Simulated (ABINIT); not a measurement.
ABINIT run on BP (R3m, 2 atoms in the cell): relaxation of the atoms.

Level of theory: PBE, norm-conserving pseudopotentials (PseudoDojo nc-sr-05 PBE standard) (plane waves; ABINIT 10.0.3).

This input was run:

```
# BP, PseudoDojo nc-sr-05 PBE standard
pp_dirpath "./"
pseudos "B.upf, P.upf"
acell 3*1.0
rprim
         0.0000000000    4.3111266944    4.3111266944
         4.3111266944    0.0000000000    4.3111266944
         4.3111266944    4.3111266944    0.0000000000
natom 2
ntypat 2
znucl 5 15
typat 1 2
xred
         0.0189810000    0.0189810000    0.0189810000
         0.2500000000    0.2500000000    0.2500000000
ecut 1034 eV
ixc 11
occopt 3
tsmear 0.05 eV
nband 9
kptopt 1
ngkpt 9 9 9
nshiftk 1
shiftk 0 0 0
nstep 100
tolvrs 1.0e-12
ionmov 2
ntime 40
tolmxf 0.000972
prtwf 0
prtden 0
enunit 1
```

Log, with long lists cut:

```
--- !BeginCycle
solver: {iscf: 7, nstep: 100, nline: 4, wfoptalg: 0, }
tolerances: {tolvrs: 1.00E-12, }
...

     iter   Etot(hartree)      deltaE(h)  residm     vres2
 ETOT  1  -9.8582351041933    -9.858E+00 4.733E-02 1.289E+02
 ETOT  2  -9.8828301002307    -2.459E-02 1.475E-02 2.822E+01
 ETOT  3  -9.8877919240283    -4.962E-03 3.249E-03 1.695E-01
 ETOT  4  -9.8878147045945    -2.278E-05 2.183E-03 3.428E-03
 ETOT  5  -9.8878148941221    -1.895E-07 1.739E-03 9.196E-05
 ETOT  6  -9.8878148988361    -4.714E-09 1.086E-03 1.744E-06
 ETOT  7  -9.8878148989185    -8.243E-11 5.140E-04 5.003E-08
 ETOT  8  -9.8878148989207    -2.199E-12 1.646E-03 1.338E-09
 ETOT  9  -9.8878148989207     3.553E-15 5.390E-04 8.785E-12
 ETOT 10  -9.8878148989208    -1.030E-13 1.322E-03 6.474E-14
 At SCF step   10       vres2   =  6.47E-14 < tolvrs=  1.00E-12 =>converged.

 Cartesian components of stress tensor (hartree/bohr^3)
  sigma(1 1)= -2.48607590E-05  sigma(3 2)= -1.88533228E-04
  sigma(2 2)= -2.48607590E-05  sigma(3 1)= -1.88533228E-04
  sigma(3 3)= -2.48607590E-05  sigma(2 1)= -1.88533228E-04

---OUTPUT-----------------------------------------------------------------------

 Cartesian coordinates (xcart) [bohr]
  1.63658991572813E-01  1.63658991572813E-01  1.63658991572813E-01
  2.15556334720000E+00  2.15556334720000E+00  2.15556334720000E+00
 Reduced coordinates (xred)
  1.89810000000000E-02  1.89810000000000E-02  1.89810000000000E-02
  2.50000000000000E-01  2.50000000000000E-01  2.50000000000000E-01
 Cartesian forces (fcart) [Ha/bohr]; max,rms= 3.94130E-02 3.94130E-02 (free atoms)
   [... lines left out ...]
 At Broyd/MD step   4, gradients are converged :
 Fermi (or HOMO) energy (eV) =   7.70468   Average Vxc (eV)= -10.80334
total_energy        : -9.89679223425196E+00
   [... lines left out ...]
...

     1       -0.009379317730     -0.009379317730     -0.009379317730
     2        0.009379317730      0.009379317730      0.009379317730

-Cartesian components of stress tensor (GPa)         [Pressure= -1.6125E+00 GPa]
- sigma(1 1)=  1.61248688E+00  sigma(3 2)= -4.56413920E-02
- sigma(2 2)=  1.61248688E+00  sigma(3 1)= -4.56413920E-02
- sigma(3 3)=  1.61248688E+00  sigma(2 1)= -4.56413920E-02

 Calculation completed.
```

The run converged. 

Summary of the result:
- Free energy E − TS = -269.31 eV
- Top of the valence band (on the code's own zero) = 7.08 eV
- Gap on the k-point mesh = 1.29 eV
- Pressure = -1.61 GPa
- Largest force (vector length) = 0.033 eV/Å
- Relaxation steps = 4

The starting cell has typed, rounded lattice constants, without a prior relaxation at this level. Its lattice was rescaled by up to half a per cent. For this run, on top of that: one atom moved by 0.15 angstrom. The relaxation keeps the symmetry of its start, so its end need not be a minimum.

Cost on one core of a shared machine: roughly 2 min.
